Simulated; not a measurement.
SnO2 under load (space group P4_2/mnm), r2SCAN, rigid bands run with an electronic-structure code. Condition of this run: hydrostatic pressure of 2 GPa (compression positive) (the target of the relaxation). Band gap 1.79 eV, N_c = 2.38e18 cm⁻³ and N_v = 4.92e19 cm⁻³ at 300 K, conductivity masses along x (a = (4.75, 0.00, 0.00) Å; b = (0.00, 4.75, 0.00) Å; c = (0.00, 0.00, 3.21) Å) of 0.238 mₑ (electrons) and 1.46 mₑ (holes). Take k_BT = 0.02585 eV.

Problem. What thermal injection velocity √(2k_BT/πm) limits a ballistic channel along the direction named?

Solution. 1.10e7 cm/s for electrons and 4.45e6 cm/s for holes, a ratio of √(m_h/m_e) = 2.48, for dilute carriers.

Problem. What built-in voltage has an abrupt junction with N_A = 1e17 and N_D = 1e17 cm⁻³, all dopants ionised?

Solution. V_bi = E_g/e − (k_BT/e) ln(N_c N_v/(N_A N_D)) = 1.79 − 0.02585 × 9.37 = 1.55 V, for the computed gap.

Problem. A film of it is 8 nm thick, with its normal along the direction named. Estimate the confinement energies in an infinite well.

Solution. ħ²π²/(2m t²) = 0.376 eV·nm²/(m/mₑ × t²) gives 24.7 meV for electrons and 4.02 meV for holes, so the gap would widen to about 1.82 eV. Finite barriers and nonparabolic bands lower this, and with several valleys or bands the heaviest mass along the normal sets the lowest level, not this average.

Rigid bands with the computed gap; masses take one relaxation time for all states. Spin-orbit coupling is left out; where it splits the top of the valence band, N_v and the p-type Seebeck coefficient come out somewhat high without it. Geometry: cell and atoms relaxed with PBEsol.
